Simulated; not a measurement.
Fe₂P (P-62m, No. 189) was calculated with r²SCAN+rVV10 (plane waves, PAW).

Numerical settings: plane-wave cutoff 560 eV, 12×12×16 k mesh (along the axes of the cell as run), Fermi–Dirac smearing 0.05 eV, spin-polarised with parallel moments, scalar-relativistic PAW data made under PBE.

Energies at three volumes about the minimum:

```
V (Å³/atom)  E − E_lowest (meV/atom)
-----------  -----------------------
10.650                          3.27
10.867                          0.00
11.085                          3.01
```

**Question.** Fit a parabola by hand: where is the minimum, and what is the bulk modulus?

**Answer.** Slopes: (0.00 − 3.27)/(10.867 − 10.650) = -15.069 and (3.01 − 0.00)/(11.085 − 10.867) = 13.807 meV/Å³. Curvature E″ = 2 × (13.807 − (-15.069))/(11.085 − 10.650) = 132.763 meV/Å⁶. From the middle of the first interval, the slope vanishes at V0 = 10.7585 − (-15.069)/132.763 = 10.872 Å³/atom. B = V0 E″ = 10.872 × 132.763 meV/Å³ × 0.1602 GPa per meV/Å³ = 231 GPa. The full Birch–Murnaghan fit to all volumes gives V0 = 10.867 Å³/atom and B0 = 231 GPa.

Shape and atoms are relaxed at each volume.

Note: the magnetic order was assumed, not searched for or taken from measurement; the bulk modulus comes from volumes at which shape and atoms were relaxed.

The program is a quantum-chemistry and plane-wave code.
